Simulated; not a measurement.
Worked example: self-consistent single point of TlPdF₃ (P1, 5 atoms in the cell) in the unnamed code.

Method: PBEsol, default PAW files made with PBE (plane waves; the unnamed code).

```
CELL_PARAMETERS angstrom
      4.29269     0.00000     0.00000
      0.01633     4.29273     0.00000
      0.00345     0.03399     4.29343
ATOMIC_POSITIONS crystal
  Tl 0.99900 0.99800 0.00504
  Pd 0.50009 0.49781 0.48724
  F  0.00007 0.49642 0.48572
  F  0.50151 0.49987 0.98714
  F  0.49931 0.99780 0.48651
```

Reference input (self-consistent single point, DFT, PBEsol, plane waves, default PAW files made with PBE): basis.ecutwfc = 420 eV; kpoints.mp_grid.grid = 6 6 6; hamiltonian.xc = pbesol; hamiltonian.pseudopotentials = {kind: paw} (the program's default PAW files); scf.occupations.method = gaussian; scf.occupations.width = 0.1 eV. This run's input differs from it in these lines:

Unnamed-code input:
```diff
@@ -14,3 +14,3 @@
 kpoints:
-  mp_grid: { grid: [6, 6, 6] }
+  mp_grid: { grid: [12, 12, 12] }
 hamiltonian:
@@ -19,3 +19,3 @@
 scf:
-  occupations: { method: gaussian, width: 0.1 }
+  occupations: { method: gaussian, width: 0.02 }
 output:
```

The program printed (abridged):

```
SCF iter   1: F=—  HF=-20602.125543 eV  |F-HF|=—  |Δ(HF+E_count)|=         —  Δρ=1.36e-2  dr2=9.34e-2  ethr=1.77e-3  ⟨swp⟩=6.1  Hψ=108182  notcnv=0  defer=45
all-band conjugate gradients solve this SCF's bands
preconditioner: auto → Resta (q_TF=auto, 2.544 Å⁻¹)
SCF iter   2: F=—  HF=-20602.101472 eV  |F-HF|=—  |Δ(HF+E_count)|=   2.41e-2  Δρ=3.45e-3  dr2=6.40e-3  ethr=1.80e-4  ⟨swp⟩=2.3  Hψ=57704  notcnv=0  defer=1100
   [... lines left out ...]
SCF iter   5: F=—  HF=-20602.100369 eV  |F-HF|=—  |Δ(HF+E_count)|=   2.76e-5  Δρ=1.07e-4  dr2=1.09e-5  ethr=4.11e-7  ⟨swp⟩=3.0  Hψ=45425  notcnv=0  defer=1100
SCF iter   6: F=—  HF=-20602.100199 eV  |F-HF|=—  |Δ(HF+E_count)|=   1.70e-4  Δρ=2.31e-5  dr2=5.19e-7  ethr=2.10e-8  ⟨swp⟩=2.0  Hψ=45257  notcnv=0  defer=1100
SCF iter   7: F=—  HF=-20602.100199 eV  |F-HF|=—  |Δ(HF+E_count)|=   3.90e-7  Δρ=1.67e-5  dr2=1.47e-7  ethr=1.92e-10  ⟨swp⟩=9.0  Hψ=115317  notcnv=0
SCF iter   8: F=-20602.100199 eV  HF=-20602.100199 eV  |F-HF|=1.24e-8  |Δ(HF+E_count)|=   8.73e-9  Δρ=7.32e-6  dr2=3.01e-8  ethr=1.92e-10  ⟨swp⟩=4.0  Hψ=88504  notcnv=0
SCF 1 converged in 8 iterations: F = -20602.100199 eV  dr2 = 3.01e-8
Free energy (F): -20602.100199 eV
Internal energy: -20602.100084 eV  (E = F + TS)
E sigma→0 (E₀):  -20602.100141 eV
Entropy (-TS):   -0.000116 eV (-0.023 meV/atom)
Fermi energy:    7.701451 eV
--- Forces (eV/Å), atoms counted from 1 ---
  atom   1  Tl     0.00188592     0.00104244    -0.03251168
  atom   2  Pd    -0.00021482     0.00303722     0.03134007
  atom   3  F      0.00172757     0.00975400     0.00365885
  atom   4  F     -0.01009678    -0.01540284     0.00013116
  atom   5  F      0.00669859     0.00157154    -0.00264096
--- Stress (GPa, compression-positive) ---
       -2.136888      -0.048083      -0.011160
       -0.048083      -2.137580      -0.098429
       -0.011160      -0.098428      -2.170006
  P = ⅓ Tr σ = -2.1482 GPa (-21.482 kbar)
  The stress holds the Pulay correction. Without it, at fixed plane waves, as pw.x and ABINIT print it: P = -2.6759 GPa
```

The run converged in 8 iterations. Against the reference run the free energy goes down by 1.7 meV/atom, the pressure moves little (-2.11 to -2.15 GPa) and the largest force stays at 0.033 eV/Å.

The starting cell comes from a database of computed structures (which also holds hypothetical and non-ambient phases and stackings), without a prior relaxation at this level. Its lattice was rescaled by up to half a per cent. One atom was moved a little off its site on purpose. Spin polarisation is off, so this is the non-magnetic state. Pd²⁺ (d⁸) among six fluorines can carry a moment, and a magnetic state, which wasn't tried, may lie lower. The unnamed code's pressure includes its estimate of the finite-basis (Pulay) stress. Without the estimate this run gives -2.68 GPa.

Cost on one core of a shared machine: roughly 3 min.
